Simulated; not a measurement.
zinc-blende AlP, cell Al32P32, at 100 K and a fixed volume of 20.89 Å³/atom (total pressure 0.5 GPa in the classical run, on this k-sampling). Level of theory: PBE (plane waves, PAW). k-points: Γ only. The nuclei were sampled twice by Langevin dynamics: as classical particles (4.9 ps), and as quantum particles by path-integral MD with a ring of 9 beads (1.3 ps). The classical run's thermal shifts were scaled from its mean of 100 K to the target. k_BT = 8.6 meV.

Problem. Are classical nuclei good enough here for the energy, the pressure and the atoms' spread?

Solution. The quantum kinetic energy is 2.27 times 3k_BT/2; the total energy differs by +32 ± 0 meV/atom and the pressure by +0.29 ± 0.00 GPa. U_iso of Al goes from 0.0020 Å² to 0.0030 Å²; U_iso of P goes from 0.0018 Å² to 0.0027 Å². Classical nuclei miss much here.
